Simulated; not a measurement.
## A computed series for Rh: response to strain

Consider Rh in the fcc (Cu type) structure (space group Fm-3m, No. 225; a = 3.802 Å; relaxed with 0.1 eV smearing). Axes: x, y, z lie along the cube axes.

Strains are applied to the cell and any free atomic positions relax; under biaxial strain the out-of-plane vector relaxes too.

The values are results of r2SCAN (PAW; 500 eV plane waves; no spin-orbit coupling), not measurements.

Candidates:
(a) biaxial strain +1.25 %, plane normal [111], relaxed out of plane
(b) biaxial strain +2.50 %, plane normal [111], relaxed out of plane
(c) biaxial strain +2.08 %, plane normal [111], relaxed out of plane
(d) biaxial strain +1.67 %, plane normal [111], relaxed out of plane
(e) biaxial strain +0.83 %, plane normal [111], relaxed out of plane

Problem. Order them by out-of-plane strain, lowest first.

Solution. (b) biaxial strain +2.50 %, plane normal [111], relaxed out of plane (-1.36 %), (c) biaxial strain +2.08 %, plane normal [111], relaxed out of plane (-1.13 %), (d) biaxial strain +1.67 %, plane normal [111], relaxed out of plane (-0.91 %), (a) biaxial strain +1.25 %, plane normal [111], relaxed out of plane (-0.69 %), (e) biaxial strain +0.83 %, plane normal [111], relaxed out of plane (-0.46 %)

No phonon test of stability was made. All final runs are without spin polarisation. Rh lies near a magnetic instability that expansion can trigger; it was not tested.
